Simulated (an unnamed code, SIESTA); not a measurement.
An unnamed-code input for a self-consistent single point of Cr₃Ge (Pm-3n, 8 atoms in the cell) (DFT, PBEsol, plane waves, PAW files made with PBE):

Unnamed-code input:
```yaml
crystal:
  lattice:
    - [4.45884800, 0.00000000, 0.00000000]
    - [0.00000000, 4.45884800, 0.00000000]
    - [0.00000000, 0.00000000, 4.45884800]
  atoms:
    - { symbol: Cr, position: [0.25000000, 0.00000000, 0.50000000] }
    - { symbol: Cr, position: [0.75000000, 0.00000000, 0.50000000] }
    - { symbol: Cr, position: [0.50000000, 0.75000000, 0.00000000] }
    - { symbol: Cr, position: [0.50000000, 0.25000000, 0.00000000] }
    - { symbol: Cr, position: [0.00000000, 0.50000000, 0.75000000] }
    - { symbol: Cr, position: [0.00000000, 0.50000000, 0.25000000] }
    - { symbol: Ge, position: [0.00000000, 0.00000000, 0.00000000] }
    - { symbol: Ge, position: [0.50000000, 0.50000000, 0.50000000] }
basis:
  ecutwfc: 420.0
kpoints:
  mp_grid: { grid: [5, 5, 5] }
hamiltonian:
  xc: pbesol
  pseudopotentials: { paw: { folder: ./paw }, kind: paw }
scf:
  occupations: { method: gaussian, width: 0.272 }
output:
  forces: true
  eigenvalues: true
  stress: true
```

Question: Give the SIESTA input for the same structure, mesh, smearing and functional.

Answer: One input that does it (others would too):

```
# files in the folder: Cr.psml Ge.psml (PseudoDojo PBEsol standard)
SystemName  Cr3Ge
SystemLabel cr3ge

NumberOfAtoms                8
NumberOfSpecies              2
%block ChemicalSpeciesLabel
  1 24 Cr
  2 32 Ge
%endblock ChemicalSpeciesLabel
LatticeConstant              1.0 Bohr
%block LatticeVectors
     8.426001551    0.000000000    0.000000000
     0.000000000    8.426001551    0.000000000
     0.000000000    0.000000000    8.426001551
%endblock LatticeVectors
AtomicCoordinatesFormat      ScaledCartesian
%block AtomicCoordinatesAndAtomicSpecies
     2.106500388    0.000000000    4.213000776  1
     6.319501164    0.000000000    4.213000776  1
     4.213000776    6.319501164    0.000000000  1
     4.213000776    2.106500388    0.000000000  1
     0.000000000    4.213000776    6.319501164  1
     0.000000000    4.213000776    2.106500388  1
     0.000000000    0.000000000    0.000000000  2
     4.213000776    4.213000776    4.213000776  2
%endblock AtomicCoordinatesAndAtomicSpecies

XC.functional                GGA
XC.authors                   PBEsol
PAO.BasisSize                TZP
PAO.EnergyShift              0.01 Ry
MeshCutoff                   300 Ry
%block kgrid.MonkhorstPack
    5   0   0  0.0
    0   5   0  0.0
    0   0   5  0.0
%endblock kgrid.MonkhorstPack
OccupationFunction           MP
OccupationMPOrder            0
ElectronicTemperature        0.272 eV

MaxSCFIterations             150
SCF.Mixer.Method             Pulay
SCF.Mixer.Weight             0.25
SCF.Mixer.History            6
SCF.DM.Tolerance             1.0E-04
Diag.ParallelOverK           true
WriteForces                  true
Charge.Mulliken              end
```

Basis, cutoffs, solver keys and any potentials are the target program's own. This input uses DFT, GGA PBEsol, numerical atomic orbitals TZP, PseudoDojo PBEsol standard norm-conserving potentials (rewritten from UPF to PSML). Both were run: pressure 12.94 GPa in the unnamed code and 10.63 in SIESTA. The unnamed code's pressure is the one without its finite-basis correction.

On SIESTA: the starting cell comes from a database of computed structures (which also holds hypothetical and non-ambient phases and stackings), without a prior relaxation at this level. Its lattice was rescaled by a random factor within 2.5 % of one. For this run, on top of that: lattice scaled by 0.98. Spin polarisation is off. Values carry the incompleteness of an atom-centred basis. With a pressure of about 11 GPa the cell is away from its equilibrium volume at this level.

On the unnamed code: the starting cell comes from a database of computed structures (which also holds hypothetical and non-ambient phases and stackings), without a prior relaxation at this level. Its lattice was rescaled by a random factor within 2.5 % of one. For this run, on top of that: lattice scaled by 0.98. Spin polarisation is off. With a pressure of about 13 GPa the cell is away from its equilibrium volume at this level.
